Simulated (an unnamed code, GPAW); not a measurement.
An unnamed-code input for a self-consistent single point of a sheet of CdI2 (3 atoms in the cell) (DFT, PBEsol, plane waves, PAW files made with PBE):

Unnamed-code input:
```yaml
crystal:
  lattice:
    - [4.240000, 0.000000, 0.000000]
    - [-2.120000, 3.671948, 0.000000]
    - [0.000000, 0.000000, 17.447356]
  atoms:
    - { symbol: Cd, position: [0.000298, -0.010733, 0.502557] }
    - { symbol: I, position: [0.333224, 0.667149, 0.592243] }
    - { symbol: I, position: [0.666478, 0.343584, 0.405200] }
basis:
  ecutwfc: 30.9 Ry
kpoints:
  mp_grid: { grid: [6, 6, 1] }
hamiltonian:
  xc: pbesol
  pseudopotentials: { paw: { folder: ./paw }, kind: paw }
scf:
  occupations: { method: fermi_dirac, width: 0.0073 Ry }
output:
  forces: true
  eigenvalues: true
  stress: true
```

Q: Give the GPAW input for the same structure, mesh, smearing and functional.

A: This is the input that was run; spellings and numerical settings could be chosen otherwise.

```python
from ase import Atoms
from ase.units import GPa
from gpaw import GPAW, PW, FermiDirac

atoms = Atoms(['Cd', 'I', 'I'],
              cell=[[4.240000, 0.000000, 0.000000],
                    [-2.120000, 3.671948, 0.000000],
                    [0.000000, 0.000000, 17.447356]],
              positions=[[0.024017, -0.039411, 8.768291],
                         [-0.001486, 2.449736, 10.333074],
                         [2.097469, 1.261623, 7.069669]],
              pbc=True)

calc = GPAW(mode=PW(600),
            xc='PBEsol',
            kpts={'size': (6, 6, 1), 'gamma': True},
            occupations=FermiDirac(0.1),
            nbands=-6,
            convergence={'bands': -4},
            symmetry={'symmorphic': False, 'tolerance': 0.0005},
            maxiter=100)

atoms.calc = calc

energy = atoms.get_potential_energy()
print('Energy (eV):', round(energy, 6))
forces = atoms.get_forces()
print('Forces (eV/Ang):')
print(forces.round(5))
stress = atoms.get_stress()
print('Stress (GPa, Voigt):', (stress / GPa).round(4))
```

Basis, cutoffs, solver keys and any potentials are the target program's own. This input uses DFT PBEsol, plane waves, GPAW PAW datasets PBEsol (made by gpaw-setup). The width in Ry is rounded to four decimals.

The starting cell was generated: these elements placed on a structure prototype, without a prior relaxation; it need not be a known phase or ordering of this composition. Its atoms were displaced at random.
